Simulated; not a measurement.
**SrIF: pressure series**

Start from SrIF (space group P4/nmm, No. 129; a = 4.200 Å, c = 8.917 Å; a cell from a computed database, its experimental status unchecked; layered, stacked along the Cartesian z axis).

Cell and atoms are relaxed at each pressure.

Levels (PAW): PBEsol (420 eV, spin-orbit coupling left out); r2SCAN (500 eV, spin-orbit coupling left out); HSE06 (420 eV, no SOC).

Band gaps by level, all at the geometries relaxed with PBEsol:

```json
[
 {"case": "base", "PBEsol": "4.34 eV", "r2SCAN": "5.00 eV", "HSE06": "5.51 eV"},
 {"case": "pressure 0.3 GPa", "PBEsol": "4.29 eV", "r2SCAN": "4.93 eV", "HSE06": "[?]"},
 {"case": "pressure 0.7 GPa", "PBEsol": "4.22 eV", "r2SCAN": "[?]", "HSE06": "5.36 eV"}
]
```

Complete the table.


- pressure 0.3 GPa, HSE06: 5.44 eV
- pressure 0.7 GPa, r2SCAN: 4.86 eV

Single points use the geometry relaxed with PBEsol. With I present, leaving out spin-orbit coupling can change the band edges. Load acts through the strain it causes; cell and atoms are relaxed under it. Stability against distortions was not tested. No dispersion term is included in the PBEsol runs.
